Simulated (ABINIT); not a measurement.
```
CELL_PARAMETERS angstrom
      1.87557    -3.24859     0.00000
      1.87557     3.24859     0.00000
      0.00000     0.00000    12.09920
ATOMIC_POSITIONS crystal
  La 0.00000 0.00000 0.50413
  La 0.00000 0.00000 0.00000
  La 0.33333 0.66667 0.25000
  La 0.66667 0.33333 0.75000
```

Method of the run: PBEsol, PAW (JTH v2.0 PBE PAW, files made for PBE) (plane waves; ABINIT).

The set-up and first iterations of an ABINIT log for La (P3m1, 4 atoms in the cell):

```
 Symmetries : space group P3 m 1 (#156); Bravais hP (primitive hexag.)

 -outvars: echo values of preprocessed input variables --------
            acell      1.0000000000E+00  1.0000000000E+00  1.0000000000E+00 Bohr
             ecut      2.60000000E+01 Hartree
           enunit           2
              ixc     -116133
         kptrlatt        5    0    0      0    5    0      0    0    2
          kptrlen      3.54432297E+01
            natom           4
            nband          29
            ngfft          36      36     108
          ngfftdg          48      48     150
             nkpt          10
            nstep          50
             nsym           6
           ntypat           1
           occopt           3
        pawecutdg      5.20000000E+01 Hartree
            rprim      3.5443229707E+00 -6.1389474637E+00  0.0000000000E+00
                       3.5443229707E+00  6.1389474637E+00  0.0000000000E+00
   [... lines left out ...]
           useylm           1
             xred      0.0000000000E+00  0.0000000000E+00  5.0413300000E-01
                       0.0000000000E+00  0.0000000000E+00  0.0000000000E+00
                       3.3333333333E-01  6.6666666667E-01  2.5000000000E-01
                       6.6666666667E-01  3.3333333333E-01  7.5000000000E-01
            znucl       57.00000

== DATASET  1 ==================================================================

 Real(R)+Recip(G) space primitive vectors, cartesian coordinates (Bohr,Bohr^-1):
 R(1)=  3.5443230 -6.1389475  0.0000000  G(1)=  0.1410707 -0.0814472  0.0000000
 R(2)=  3.5443230  6.1389475  0.0000000  G(2)=  0.1410707  0.0814472  0.0000000
 R(3)=  0.0000000  0.0000000 22.8641743  G(3)=  0.0000000  0.0000000  0.0437365
 Unit cell volume ucvol=  9.9497627E+02 bohr^3
 Angles (23,13,12)=  9.00000000E+01  9.00000000E+01  1.20000000E+02 degrees

 Coarse grid specifications (used for wave-functions):

 getcut: wavevector=  0.0000  0.0000  0.0000  ngfft=  36  36 108
         ecut(hartree)=     26.000   => boxcut(ratio)=   2.05786

 Fine grid specifications (used for densities):

 getcut: wavevector=  0.0000  0.0000  0.0000  ngfft=  48  48 150
         ecut(hartree)=     52.000   => boxcut(ratio)=   2.02101

   1.11847763E+04                                ecore*ucvol(ha*bohr**3)

_setup2: Arith. and geom. avg. npw (full set) are    6302.940    6302.913
--- !BeginCycle
solver: {iscf: 17, nstep: 50, nline: 4, wfoptalg: 10, }
tolerances: {tolvrs: 1.00E-11, }
...

     iter   Etot(hartree)      deltaE(h)  residm     nres2
 ETOT  1  -127.13978636528    -1.271E+02 8.061E-01 2.118E+01
 ETOT  2  -128.25213357997    -1.112E+00 7.326E-02 2.329E+01
 ETOT  3  -128.17673143002     7.540E-02 1.142E-02 8.581E+00
 ETOT  4  -128.13826040249     3.847E-02 1.870E-03 1.132E+00
 ETOT  5  -128.13422674824     4.034E-03 8.812E-04 2.598E-01
```

Q: How does the run end?

A: The run ended unconverged after 50 iterations. It gives no final result for the task that was set. The log goes on:

```
   [... 41 lines left out ...]
 ETOT 47  -128.13290442524    -1.712E-08 3.617E-06 4.124E-09
 ETOT 48  -128.13290444197    -1.673E-08 3.282E-06 7.800E-10
 ETOT 49  -128.13290445832    -1.635E-08 3.417E-06 1.732E-10
 ETOT 50  -128.13290447427    -1.595E-08 3.094E-06 2.683E-11

 Cartesian components of stress tensor (hartree/bohr^3)
  sigma(1 1)=  1.42334620E-05  sigma(3 2)=  0.00000000E+00
  sigma(2 2)=  1.42334619E-05  sigma(3 1)=  0.00000000E+00
  sigma(3 3)=  3.51017898E-05  sigma(2 1)=  0.00000000E+00
 scprqt:  WARNING -
  nstep=   50 was not enough SCF cycles to converge;
  density residual=  2.683E-11 exceeds tolvrs=  1.000E-11

 ----iterations are completed or convergence reached----

 reduced coordinates (array xred) for    4 atoms
       0.000000000000      0.000000000000      0.504132999998
       0.000000000000      0.000000000000      0.000000000000
       0.333333333333      0.666666666667      0.250000000001
       0.666666666667      0.333333333333      0.749999999999
 cartesian forces (eV/Angstrom) at end:
    1      0.00000000000000    -0.00000000000000    -0.09156571692957
    2     -0.00000000000000     0.00000000000000     0.00942942969903
    3     -0.00000000000000     0.00000000000000     0.03888964250836
    4     -0.00000000000000    -0.00000000000000     0.04324664472218
 frms,max,avg= 3.1432297E-02 9.1565717E-02   0.000E+00  0.000E+00 -3.845E-04 e/A
 length scales=  1.000000000000  1.000000000000  1.000000000000 bohr
   [... lines left out ...]
 Fermi (or HOMO) energy (hartree) =   0.15342   Average Vxc (hartree)=  -0.37116
 Fermi (or HOMO) energy (eV) =   4.17471   Average Vxc (eV)= -10.09988
   [... lines left out ...]
local_psp           : -4.56905350086188E+01
internal            : -1.28059135527844E+02
'-kT*entropy'       : -7.37688145727231E-02
total_energy        : -1.28132904342417E+02
total_energy_eV     : -3.48667364515816E+03
...

-Cartesian components of stress tensor (GPa)         [Pressure= -6.2342E-01 GPa]
- sigma(1 1)=  4.18762839E-01  sigma(3 2)=  0.00000000E+00
- sigma(2 2)=  4.18762837E-01  sigma(3 1)=  0.00000000E+00
- sigma(3 3)=  1.03273014E+00  sigma(2 1)=  0.00000000E+00

 Calculation completed.
```

The starting cell has typed, rounded lattice constants, without a prior relaxation at this level. Its lattice was rescaled by up to half a per cent. One atom was moved a little off its site on purpose. The potentials were made for another functional than the one used.

The run was DFT, PBEsol, plane waves, PAW (JTH v2.0 PBE PAW, files made for PBE). Main settings of its input:

pseudos: [La.GGA_PBE-JTH.xml]
ecut: 26 Ha
pawecutdg: 52 Ha
ixc: -116133
occopt: 3
tsmear: 0.0110248 Ha
ngkpt: 5 5 2
nshiftk: 1
shiftk: 0 0 0
potentials: JTH v2.0 PBE PAW
nband: 29
kptopt: 1

These are the values that this program gave, and no reference: the one-centre exchange-correlation terms come from a truncated expansion.
